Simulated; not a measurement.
## A computed series for Mg2Sn: response to strain

Start from Mg₂Sn (space group Fm-3m, No. 225; relaxed with 0.1 eV smearing).

```
CELL_PARAMETERS angstrom
      0.00000     3.40879     3.40879
      3.40879     0.00000     3.40879
      3.40879     3.40879     0.00000
ATOMIC_POSITIONS crystal
  Sn 0.00000 0.00000 0.00000
  Mg 0.25000 0.25000 0.25000
  Mg 0.75000 0.75000 0.75000
```

Cartesian axes are those of the cell as printed.

Strains are applied to the cell and any free atomic positions relax; under biaxial strain the out-of-plane vector relaxes too.

Level of theory: PBE (plane waves to 420 eV, PAW, scalar-relativistic without spin-orbit coupling).

Candidates:
(a) isotropic strain +0.46 %
(b) isotropic strain −1.15 %
(c) biaxial strain +2.65 %, plane normal [001], relaxed out of plane

Notes on the quantities. energy relative to the base: free energy F.

Question: Order them by energy relative to the base, highest first.

Answer: (c) biaxial strain +2.65 %, plane normal [001], relaxed out of plane (+8.2 meV/atom), (b) isotropic strain −1.15 % (+4.1 meV/atom), (a) isotropic strain +0.46 % (+0.6 meV/atom)

Stability against distortions was not tested.

The program is a quantum-chemistry and plane-wave code.
